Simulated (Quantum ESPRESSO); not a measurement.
**A series of runs on VN (Fm-3m, 2 atoms in the cell)**

```
CELL_PARAMETERS angstrom
      0.00000     2.06246     2.06246
      2.06246     0.00000     2.06246
      2.06246     2.06246     0.00000
ATOMIC_POSITIONS crystal
  V  0.00000 0.00000 0.00000
  N  0.50000 0.50000 0.50000
```

Base run A: PBE, GBRV 1.5 ultrasoft (PBE) pseudopotentials (Quantum ESPRESSO 7.5), self-consistent single point.

Its settings: ecutwfc = 50 Ry; ecutrho = 400 Ry; occupations = smearing; smearing = methfessel-paxton; degauss = 0.0036749 Ry; potentials = {V: v_pbe_v1.4.uspp.F.UPF, N: n_pbe_v1.2.uspp.F.UPF}; K_POINTS = automatic 9 9 9 0 0 0; conv_thr = 1e-10 Ry; mixing_beta = 0.5.

The starting cell comes from a database of computed structures (which also holds hypothetical and non-ambient phases and stackings), without a prior relaxation at this level. Spin polarisation is off, so a magnetic state, if there is one, cannot be reached.

A dash stands where there is no value to compare (another energy zero or no entropy term, no result, no spin, no clean gap, or a mesh too coarse for one). 

Run A gave: pressure (GPa) -2.02.

Runs:
- B: HUBBARD: default → atomic; U V-3d 1 eV [PBE+U]
- C: HUBBARD: default → atomic; U V-3d 2 eV [PBE+U]
- D: HUBBARD: default → atomic; U V-3d 3 eV [PBE+U]
- E: HUBBARD: default → atomic; U V-3d 4 eV [PBE+U]
- F: HUBBARD: default → atomic; U V-3d 5 eV [PBE+U]
- G: HUBBARD: default → atomic; U V-3d 6 eV [PBE+U]
- H: HUBBARD: default → atomic; U V-3d 7 eV [PBE+U]
- I: HUBBARD: default → atomic; U V-3d 8 eV [PBE+U]

Q: What does run E change against A?

A: The pressure goes from -2.02 to -1.30 GPa.

Q: What does run H change against A?

A: The pressure goes from -2.02 to -0.21 GPa.

Q: What does run B change against A?

A: The pressure goes from -2.02 to -1.86 GPa.

```tsv
run	pressure (GPa)	Hubbard energy (eV/atom)
A	-2.02	–
B	-1.86	0.624
C	-1.69	1.248
D	-1.52	1.872
E	-1.30	2.495
F	-1.06	3.118
G	-0.81	3.740
H	-0.21	4.356
I	0.34	4.971
```
